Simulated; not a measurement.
We consider SiO2 (Pbcn, No. 60; cell taken from a computed entry), described by PBEsol (PAW).

Settings: plane-wave cutoff 520 eV, 8×8×8 k mesh, perturbation theory, scalar-relativistic PAW data made under PBE.

Computed at the level's own relaxed cell.

Task: Predict the high-frequency dielectric constant (mean over three axes) and dielectric constant ε0 (ions relaxed) (mean over three axes).

Result: 
high-frequency dielectric constant (mean over three axes): 3.55
dielectric constant ε0 (ions relaxed) (mean over three axes): 11.2

Note: the relaxation could not lower the start's symmetry, so the cell can be a saddle point above a distorted one.

The result took roughly 40 core-minutes.

The program is a quantum-chemistry and plane-wave code.
